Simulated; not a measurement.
GeSiC2 (model structure, started from the AlGaN2 type, P-4m2, No. 115, 4 atoms in the cell), treated with PBE0 form with 10 % exact exchange (plane waves, PAW).

Settings: plane-wave cutoff 460 eV, 8×8×6 k mesh (along the axes of the cell as run), Fermi–Dirac smearing 0.01 eV, scalar-relativistic PAW data made under PBE.

Cell (relaxed with PBEsol):

```yaml
crystal:
  lattice:
    - [3.15581, 0.00000, 0.00000]
    - [0.00000, 3.15581, 0.00000]
    - [0.00000, 0.00000, 4.45313]
  atoms:
    - { symbol: Ge, position: [0.50000, 0.50000, 0.50000] }
    - { symbol: Si, position: [0.00000, 0.00000, 0.00000] }
    - { symbol: C, position: [0.50000, 0.00000, 0.76364] }
    - { symbol: C, position: [0.00000, 0.50000, 0.23636] }
```

**Question.** Predict the band gap and smallest direct gap on the k points sampled.

**Answer.** 
* **band gap**: 2.09 eV (on the SCF k mesh) (indirect)
* **smallest direct gap on the k points sampled**: 2.43 eV

Note: the relaxation could raise the start's symmetry but not lower it, so the cell can be a saddle point; cell and atoms aren't relaxed at this level (largest force component 0.04 eV/Å, pressure 2.1 GPa).

Spin–orbit coupling is not included.

Static lattice: no zero-point or thermal effects.

Cost on a shared machine: around 4 core-minutes (rough).

A model structure was made by putting elements into a prototype or built by hand; it is no filed structure, need not be a known phase, and can be a saddle point held by its symmetry.
